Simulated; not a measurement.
Pressure series in FeB4

Base system: FeB4 (space group Pnnm, No. 58; a = 4.465 Å, b = 5.261 Å, c = 2.989 Å; non-magnetic).

Cell and atoms are relaxed at each pressure.

All numbers come from PBEsol, spin-orbit coupling left out.

Notes on the quantities. enthalpy: H = E + PV relative to the base's energy.

```tsv
change	shortest interatomic distance	enthalpy
base	1.699 Å	–
pressure −2 GPa	1.701 Å	-0.09 eV/atom
pressure −1 GPa	1.700 Å	-0.04 eV/atom
pressure 0.3 GPa	1.698 Å	+0.01 eV/atom
pressure 0.7 GPa	1.698 Å	+0.03 eV/atom
pressure 1.5 GPa	1.697 Å	+0.07 eV/atom
pressure 3 GPa	1.695 Å	+0.13 eV/atom
pressure 5 GPa	___	+0.22 eV/atom
pressure 7.5 GPa	1.690 Å	+0.32 eV/atom
pressure 10 GPa	1.687 Å	+0.43 eV/atom
```

Q: Fill in the withheld entries from the trend.

A: 
- pressure 5 GPa, shortest interatomic distance: 1.693 Å

The k-mesh was thinned below the usual density for a cell of low symmetry. Load acts through the strain it causes; cell and atoms are relaxed under it. Relaxations started from symmetric cells, and stability against distortions was not tested. No other phases were tried; the real material may already have changed phase under such loads. Seeded moments were not kept for the base. The final runs are not spin-polarised.
